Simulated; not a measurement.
Results of r²SCAN (plane waves, PAW) for Ca(OH)₂ (P-3m1, No. 164).

Run with plane-wave cutoff 560 eV, 12×12×8 k mesh (along the axes of the cell as run), Fermi–Dirac smearing 0.01 eV, scalar-relativistic PAW data made under PBE.

Energies at three volumes about the minimum:

```json
[
 {"V (Å³/atom)": "10.546", "E − E_lowest (meV/atom)": "0.47"},
 {"V (Å³/atom)": "10.762", "E − E_lowest (meV/atom)": "0.00"},
 {"V (Å³/atom)": "10.977", "E − E_lowest (meV/atom)": "0.43"}
]
```

### Question
Fit a parabola by hand: where is the minimum, and what is the bulk modulus?

### Answer
Slopes: (0.00 − 0.47)/(10.762 − 10.546) = -2.176 and (0.43 − 0.00)/(10.977 − 10.762) = 2.000 meV/Å³. Curvature E″ = 2 × (2.000 − (-2.176))/(10.977 − 10.546) = 19.378 meV/Å⁶. From the middle of the first interval, the slope vanishes at V0 = 10.6540 − (-2.176)/19.378 = 10.766 Å³/atom. B = V0 E″ = 10.766 × 19.378 meV/Å³ × 0.1602 GPa per meV/Å³ = 33.4 GPa. The full Birch–Murnaghan fit to all volumes gives V0 = 10.760 Å³/atom and B0 = 33.3 GPa.

Shape and atoms are relaxed at each volume.

Note: the relaxation could not lower the start's symmetry, so the cell can be a saddle point above a distorted one; the bulk modulus comes from volumes at which shape and atoms were relaxed.

The program is a first-principles code.
